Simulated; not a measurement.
Results of PBE (plane waves, PAW) for TeO₂ (Pbca, No. 61).

Run with plane-wave cutoff 520 eV, 6×6×4 k mesh (along the axes of the cell as run), Fermi–Dirac smearing 0.01 eV, scalar-relativistic PAW data made under PBE.

Cell (relaxed at this level):

```cif
data_O16Te8
_chemical_formula_sum 'Te8 O16'
_space_group_name_H-M_alt 'P 1'
_space_group_IT_number 1
_cell_length_a 5.63763
_cell_length_b 5.75572
_cell_length_c 12.39210
_cell_angle_alpha 90.000
_cell_angle_beta 90.000
_cell_angle_gamma 90.000
loop_
_space_group_symop_operation_xyz
  'x, y, z'
loop_
_atom_site_label
_atom_site_type_symbol
_atom_site_fract_x
_atom_site_fract_y
_atom_site_fract_z
_atom_site_occupancy
Te1 Te 0.03192 0.37990 0.11539 1
Te2 Te 0.46808 0.87990 0.11539 1
Te3 Te 0.53192 0.12010 0.88461 1
Te4 Te 0.53192 0.37990 0.38461 1
Te5 Te 0.46808 0.62010 0.61539 1
Te6 Te 0.03192 0.12010 0.61539 1
Te7 Te 0.96808 0.87990 0.38461 1
Te8 Te 0.96808 0.62010 0.88461 1
O1 O 0.64363 0.16171 0.03006 1
O2 O 0.85637 0.66171 0.03006 1
O3 O 0.14363 0.33829 0.96994 1
O4 O 0.14363 0.16171 0.46994 1
O5 O 0.85637 0.83829 0.53006 1
O6 O 0.64363 0.33829 0.53006 1
O7 O 0.35637 0.66171 0.46994 1
O8 O 0.35637 0.83829 0.96994 1
O9 O 0.22389 0.08848 0.16695 1
O10 O 0.27611 0.58848 0.16695 1
O11 O 0.72389 0.41152 0.83305 1
O12 O 0.72389 0.08848 0.33305 1
O13 O 0.27611 0.91152 0.66695 1
O14 O 0.22389 0.41152 0.66695 1
O15 O 0.77611 0.58848 0.33305 1
O16 O 0.77611 0.91152 0.83305 1
```

Question: Estimate the bulk modulus B0 and band gap that the calculation returns.

Answer: 
- bulk modulus B0: 16.1 GPa
- band gap: 2.31 eV

Note: the volume lies 9 % above that of the published cell; the bulk modulus comes from volumes at which shape and atoms were relaxed.

Spin–orbit coupling is not included.

The computed numbers hold no vibrational or temperature effects.

It cost roughly 110 core-minutes of CPU time.
